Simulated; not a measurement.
Consider a periodic stack without vacuum, ScSi (0 1 0) on germanium (1 1 1) (film strained to the substrate, started from cuts of the bulks and a machine-learned relaxation; slabs Ge16 and Sc8Si8, which can lie off the formulas): substrate slab Ge16, film Sc8Si8, surface cells [[-1, 2], [-1, 0]] and [[0, 2], [-1, 0]], film strained by -3.8 and +1.9 %, outermost planes Ge/Ge and Si/Si as cut, which need not be the usual terminations and can put a slab off its formula. Its start:

```xyz
32
Lattice="7.0545 0.0000 0.0104 0.0000 4.0729 0.0131 2.9740 -1.2818 23.1880" Properties=species:S:1:pos:R:3 pbc="T T T"
Ge     2.8637     2.5569     1.8024
Ge     6.2441     0.5122     1.9393
Ge     5.1426     2.5512     0.7125
Ge     1.5553     0.5228     1.1633
Ge     0.8712     2.5560     5.1411
Ge     4.3444     0.5166     5.2184
Ge     3.2206     2.5560     4.3103
Ge     6.6861     0.5240     4.3938
Ge     5.5206     2.5604     8.5532
Ge     1.9680     0.4752     8.4582
Ge     7.8610     2.5238     7.6409
Ge     4.3548     0.5205     7.7159
Ge     2.8223     2.2572    11.8480
Ge     6.3985     0.6385    11.9401
Ge     5.1668     2.6374    11.0686
Ge     1.6297     0.2550    10.9474
Sc     4.3998    -0.7566    19.3826
Sc     7.9163    -0.7568    19.4708
Sc     9.7218     1.2696    21.5948
Sc     6.1551     1.2697    21.6689
Si     4.3955    -0.7684    21.9988
Si     7.9488    -0.7677    22.2110
Si     9.6727     1.2823    18.8093
Si     6.1635     1.2824    18.8199
Sc     4.3887     1.3003    14.3298
Sc     7.9314     1.2965    14.3657
Sc     2.6225    -0.7414    16.5690
Sc     6.1564    -0.7421    16.5524
Si     4.3926     1.2931    17.1730
Si     7.9124     1.2939    17.1881
Si     2.6119     3.3493    13.9483
Si     6.1491     3.3089    13.8971
```

The start was prepared with a machine-learned potential, and the result is one local minimum, with the in-plane cell held and forces under 0.04 eV/Å; the film can end far from its bulk form.

These are PBE (plane waves to 420 eV, PAW) values and carry that method's errors. Spin–orbit coupling is left out; the runs are not spin-polarised; PBE gaps are too small against experiment. Its k-point mesh 5×8×1, Fermi–Dirac width 0.05 eV.

Q: Predict the relaxed interface.

A: The interface area comes out as 28.7 Å². The period is 23.49 Å and the heights between the nearest atoms of the two slabs at the two interfaces comes out as 2.23 and 2.23 Å. The Ge–Sc contacts across the interfaces within 1.22 times the sum of covalent radii is 8, mean 3.32 Å. The Ge–Si contacts across the interfaces within 1.22 times the sum of covalent radii is 4, mean 2.45 Å.
